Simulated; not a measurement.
A thermal frame of CoSi2 (fluorite type), cell Co32Si64, started from the crystal [in the run: it stayed crystalline; mean temperature 1511 K (target 1470 K); density 4.71 g/cm³, volume +5 % from the start crystal's], from MD with PBE at 1470 K. Level of theory: r2SCAN (plane waves, PAW).

| Quantity | Result |
|---|---|
| plane-wave cutoff | 500 eV |
| k-points | one point, (1/4, 1/4, 1/4) |
| Fermi-Dirac width | 0.127 eV |
| spin | not polarised; no spin-orbit coupling |

A check of the k-sampling: on the last frame of the same run a denser mesh moved the PBE forces by 0.036 eV/Å rms, the static pressure by 0.02 GPa and the free energy by 3 meV/atom.

```
CELL_PARAMETERS angstrom
     10.91116     0.00000     0.00000
      0.00000    10.91116     0.00000
      0.00000     0.00000    10.91116
ATOMIC_POSITIONS crystal
  Si 0.12445 0.38175 0.35067
  Si 0.13035 0.15639 0.31692
  Si 0.11050 0.13119 0.07603
  Si 0.13415 0.39601 0.10802
  Si 0.35391 0.39460 0.11325
  Si 0.36071 0.16250 0.12149
  Si 0.34861 0.14587 0.35172
  Si 0.34616 0.39346 0.36704
  Co 0.98065 0.01900 0.96579
  Co 0.98254 0.25572 0.19214
  Co 0.24888 0.01593 0.18960
  Co 0.24101 0.27170 0.96033
  Si 0.11292 0.37169 0.83405
  Si 0.10592 0.15560 0.85030
  Si 0.08373 0.14232 0.59298
  Si 0.11067 0.36554 0.57577
  Si 0.37537 0.35280 0.59308
  Si 0.37355 0.10051 0.59908
  Si 0.35537 0.14535 0.84732
  Si 0.37187 0.38277 0.84019
  Co 0.99136 0.03401 0.45958
  Co 0.98186 0.24941 0.73750
  Co 0.21355 0.02014 0.70475
  Co 0.23950 0.25184 0.48538
  Si 0.11880 0.89711 0.32333
  Si 0.10693 0.62862 0.35329
  Si 0.11713 0.62852 0.10292
  Si 0.12560 0.89117 0.05324
  Si 0.35831 0.86550 0.11187
  Si 0.35608 0.61512 0.10797
  Si 0.37532 0.64558 0.34081
  Si 0.35378 0.90350 0.36017
  Co 0.01916 0.55380 0.93789
  Co 0.00439 0.75418 0.21529
  Co 0.24872 0.51469 0.24558
  Co 0.22707 0.74492 0.96179
  Si 0.09565 0.88564 0.81579
  Si 0.13884 0.64097 0.79869
  Si 0.09996 0.61826 0.57613
  Si 0.11016 0.89288 0.58029
  Si 0.34763 0.88113 0.61563
  Si 0.34427 0.63022 0.57609
  Si 0.36004 0.64897 0.82159
  Si 0.36498 0.88328 0.83537
  Co 0.97548 0.49066 0.46339
  Co 0.96800 0.75882 0.67361
  Co 0.24038 0.47931 0.70636
  Co 0.23331 0.74458 0.45374
  Si 0.62660 0.37857 0.36787
  Si 0.60679 0.12922 0.35475
  Si 0.60042 0.10067 0.08808
  Si 0.61169 0.37644 0.07142
  Si 0.86921 0.37460 0.09054
  Si 0.85765 0.14549 0.09678
  Si 0.87128 0.13949 0.32346
  Si 0.83938 0.37510 0.33515
  Co 0.47204 0.00522 0.96581
  Co 0.49943 0.28076 0.21063
  Co 0.75200 0.01292 0.19116
  Co 0.72510 0.22990 0.97180
  Si 0.59465 0.37441 0.84836
  Si 0.59648 0.10500 0.86326
  Si 0.60897 0.10829 0.58229
  Si 0.62075 0.37561 0.60171
  Si 0.86899 0.37109 0.61370
  Si 0.86202 0.13146 0.60549
  Si 0.86171 0.13274 0.85038
  Si 0.86573 0.38778 0.87230
  Co 0.48397 0.00500 0.47199
  Co 0.49901 0.24356 0.72273
  Co 0.72744 0.00289 0.72079
  Co 0.75333 0.26416 0.49224
  Si 0.60455 0.88510 0.34275
  Si 0.63915 0.63378 0.35100
  Si 0.58781 0.62928 0.09855
  Si 0.61639 0.87422 0.06967
  Si 0.86940 0.86713 0.08337
  Si 0.82911 0.61957 0.07102
  Si 0.86872 0.62111 0.34220
  Si 0.89422 0.87435 0.33365
  Co 0.48478 0.49633 0.98384
  Co 0.48482 0.73634 0.22318
  Co 0.73523 0.50197 0.19031
  Co 0.71697 0.74794 0.94243
  Si 0.59872 0.87558 0.83099
  Si 0.63701 0.61691 0.83646
  Si 0.62695 0.65388 0.57697
  Si 0.61756 0.88076 0.59954
  Si 0.86214 0.91605 0.57449
  Si 0.84707 0.61718 0.59950
  Si 0.87606 0.64843 0.82998
  Si 0.85009 0.88790 0.85140
  Co 0.49001 0.51366 0.49766
  Co 0.48910 0.75460 0.69726
  Co 0.74281 0.49386 0.73971
  Co 0.75590 0.75822 0.46132
```

Task: Give the forces on atoms 9, 17, 23, 41, 55, 58, 80, 81, 94, 96 (eV/Å), the static pressure (no kinetic part).

Result: 
```tsv
atom	Fx Fy Fz
Co9	0.445 -1.811 -0.253
Si17	0.372 1.090 0.985
Co23	1.128 -0.482 1.268
Si41	-0.040 -0.465 -2.177
Si55	-0.533 -0.575 0.832
Co58	-0.384 -1.294 2.369
Si80	-1.899 1.077 0.277
Co81	-1.408 1.148 -1.852
Co94	-0.585 -0.209 1.054
Co96	0.543 1.307 0.299
```
- static pressure (no kinetic part) = -5.17 GPa
